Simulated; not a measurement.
Start of a relaxation of rock-salt TiN (1 1 1) on germanium (1 1 1) (film strained to the substrate, started from cuts of the bulks and a machine-learned relaxation; slabs Ge32 and N28Ti28, which can lie off the formulas), prepared with a machine-learned potential:

```
CELL_PARAMETERS angstrom
      8.14587     0.00000    -0.02221
     -4.07293     7.05453     0.02011
      2.64643    -2.90697    24.41906
ATOMIC_POSITIONS crystal
  Ge 0.99324 0.25851 0.03877
  Ge 0.09190 0.77945 0.03412
  Ge 0.65622 0.24277 0.03661
  Ge 0.72625 0.87626 0.03753
  Ge 0.09324 0.31379 0.13409
  Ge 0.09941 0.80494 0.13216
  Ge 0.60532 0.30517 0.13553
  Ge 0.61805 0.82307 0.13276
  Ge 0.76528 0.65490 0.16772
  Ge 0.76606 0.16172 0.17583
  Ge 0.27358 0.66184 0.16441
  Ge 0.26180 0.15498 0.16247
  Ge 0.75875 0.69723 0.27040
  Ge 0.75687 0.20107 0.27709
  Ge 0.25835 0.69731 0.26788
  Ge 0.25962 0.19686 0.26523
  Ge 0.41309 0.04398 0.30451
  Ge 0.41822 0.54060 0.30275
  Ge 0.92879 0.04611 0.30445
  Ge 0.92578 0.55215 0.30726
  Ge 0.40370 0.09168 0.40604
  Ge 0.40297 0.57317 0.40450
  Ge 0.91847 0.08851 0.40582
  Ge 0.90784 0.58549 0.40874
  Ge 0.07163 0.43391 0.44443
  Ge 0.06994 0.93227 0.44458
  Ge 0.57053 0.43652 0.44543
  Ge 0.56999 0.92586 0.42702
  Ge 0.12285 0.47854 0.56359
  Ge 0.10322 0.95085 0.56360
  Ge 0.62855 0.45752 0.56327
  Ge 0.63164 0.95300 0.54432
  N  0.04043 0.11017 0.62138
  N  0.17622 0.85367 0.62085
  N  0.30693 0.55702 0.62134
  N  0.61149 0.98557 0.61978
  N  0.74351 0.68231 0.62085
  N  0.91517 0.42150 0.62086
  N  0.48732 0.29093 0.62134
  N  0.12478 0.64445 0.71495
  N  0.26736 0.35793 0.71591
  N  0.41502 0.07412 0.71403
  N  0.69776 0.50045 0.71508
  N  0.83752 0.20990 0.71410
  N  0.98104 0.92784 0.71508
  N  0.55054 0.78722 0.71409
  N  0.20948 0.15984 0.81200
  N  0.35046 0.87333 0.81205
  N  0.49442 0.58759 0.81185
  N  0.77967 0.01489 0.81166
  N  0.92482 0.72962 0.81195
  N  0.06655 0.44566 0.81229
  N  0.63811 0.30095 0.81178
  N  0.29522 0.67787 0.91245
  N  0.43547 0.39204 0.91096
  N  0.57777 0.10430 0.90866
  N  0.86431 0.52915 0.91088
  N  0.00922 0.24534 0.90937
  N  0.15145 0.96351 0.91149
  N  0.71959 0.81332 0.90824
  Ti 0.07887 0.36884 0.66447
  Ti 0.24097 0.11080 0.66454
  Ti 0.36040 0.81341 0.66065
  Ti 0.66482 0.24901 0.66077
  Ti 0.79654 0.94411 0.66087
  Ti 0.94006 0.66914 0.66285
  Ti 0.49921 0.53119 0.66443
  Ti 0.16698 0.90053 0.76165
  Ti 0.30829 0.61682 0.76224
  Ti 0.45558 0.33007 0.76207
  Ti 0.73800 0.75659 0.76139
  Ti 0.88294 0.47216 0.76173
  Ti 0.02233 0.18368 0.76220
  Ti 0.59576 0.04256 0.76075
  Ti 0.25149 0.41833 0.85905
  Ti 0.39337 0.13013 0.85830
  Ti 0.53598 0.84516 0.85839
  Ti 0.82411 0.27264 0.85878
  Ti 0.96501 0.98530 0.85846
  Ti 0.10923 0.70213 0.86043
  Ti 0.68063 0.55864 0.85807
  Ti 0.34001 0.93704 0.95562
  Ti 0.48306 0.65034 0.95298
  Ti 0.62042 0.35748 0.95141
  Ti 0.90664 0.78433 0.95380
  Ti 0.04632 0.49839 0.95671
  Ti 0.19195 0.21734 0.95211
  Ti 0.76170 0.06774 0.95173
```

Method: PBE (plane waves to 420 eV, PAW). No spin–orbit coupling; the runs are not spin-polarised. Its k-point mesh 4×4×1, Fermi–Dirac width 0.05 eV.

Held fixed: cell quantities a, b, gamma; free forces relaxed under 0.04 eV/Å.

**Question.** What does it relax into, and how much energy is released?

**Answer.** The energy falls by 3.242 eV, and the end has space group P1.

```
CELL_PARAMETERS angstrom
      8.14569    -0.00027     0.05861
     -4.07291     7.05457     0.00839
      2.88714    -2.80686    23.82898
ATOMIC_POSITIONS crystal
  Ge 0.06788 0.33539 0.04204
  Ge 0.06630 0.78723 0.03849
  Ge 0.72786 0.29561 0.04197
  Ge 0.68944 0.82536 0.03972
  Ge 0.10951 0.35126 0.14275
  Ge 0.11338 0.84697 0.13931
  Ge 0.63099 0.34852 0.14237
  Ge 0.62452 0.84805 0.14214
  Ge 0.78119 0.69492 0.17901
  Ge 0.77610 0.19030 0.18222
  Ge 0.28035 0.69982 0.17423
  Ge 0.28171 0.19569 0.17029
  Ge 0.76124 0.73366 0.28304
  Ge 0.75669 0.22917 0.28597
  Ge 0.26056 0.73954 0.27977
  Ge 0.26260 0.23402 0.27700
  Ge 0.41487 0.08357 0.31884
  Ge 0.41834 0.57993 0.31185
  Ge 0.92736 0.08200 0.31824
  Ge 0.92150 0.57728 0.31626
  Ge 0.40227 0.14388 0.42515
  Ge 0.41435 0.63491 0.41541
  Ge 0.90269 0.12351 0.42483
  Ge 0.88813 0.60990 0.42071
  Ge 0.07829 0.47905 0.45385
  Ge 0.05780 0.95310 0.45533
  Ge 0.55712 0.49230 0.46599
  Ge 0.55502 0.97772 0.45678
  Ge 0.14544 0.56140 0.56224
  Ge 0.01261 0.87514 0.56028
  Ge 0.68705 0.41366 0.55227
  Ge 0.66300 0.88600 0.53481
  N  0.04946 0.09621 0.60999
  N  0.17501 0.81056 0.60228
  N  0.31745 0.54670 0.60763
  N  0.62190 0.97178 0.60933
  N  0.78014 0.68091 0.60332
  N  0.91846 0.40987 0.60835
  N  0.49504 0.27398 0.60858
  N  0.12719 0.63043 0.70830
  N  0.27292 0.34141 0.70381
  N  0.41459 0.05888 0.70520
  N  0.69878 0.48485 0.70697
  N  0.84367 0.19902 0.70584
  N  0.98519 0.91151 0.70779
  N  0.55194 0.76752 0.70567
  N  0.20572 0.14417 0.80737
  N  0.34665 0.85698 0.80729
  N  0.48761 0.57003 0.80726
  N  0.77491 0.99892 0.80776
  N  0.91715 0.71267 0.80731
  N  0.06238 0.42693 0.80723
  N  0.63312 0.28507 0.80737
  N  0.27856 0.65957 0.91113
  N  0.42190 0.37518 0.91111
  N  0.57095 0.08838 0.91036
  N  0.84848 0.51143 0.91033
  N  0.99700 0.22916 0.90937
  N  0.13806 0.93999 0.90948
  N  0.70532 0.79843 0.90902
  Ti 0.08021 0.33974 0.65166
  Ti 0.26204 0.10201 0.65068
  Ti 0.37846 0.80848 0.65484
  Ti 0.67409 0.22686 0.65283
  Ti 0.79639 0.93644 0.65791
  Ti 0.94176 0.65551 0.66071
  Ti 0.50228 0.52072 0.65004
  Ti 0.16357 0.88895 0.75813
  Ti 0.30766 0.60128 0.75483
  Ti 0.45667 0.31495 0.75383
  Ti 0.73080 0.73716 0.75762
  Ti 0.88501 0.45577 0.75775
  Ti 0.02032 0.16422 0.75522
  Ti 0.59477 0.02788 0.75470
  Ti 0.24242 0.40063 0.85709
  Ti 0.38699 0.11519 0.85852
  Ti 0.52732 0.83077 0.85897
  Ti 0.81528 0.25529 0.85902
  Ti 0.95631 0.97062 0.85903
  Ti 0.09753 0.68345 0.85951
  Ti 0.66867 0.54103 0.85858
  Ti 0.31840 0.91395 0.95434
  Ti 0.46200 0.62774 0.95473
  Ti 0.60690 0.33899 0.95378
  Ti 0.89027 0.76894 0.95444
  Ti 0.03110 0.48606 0.95718
  Ti 0.17743 0.19541 0.95281
  Ti 0.75311 0.05705 0.95723
```
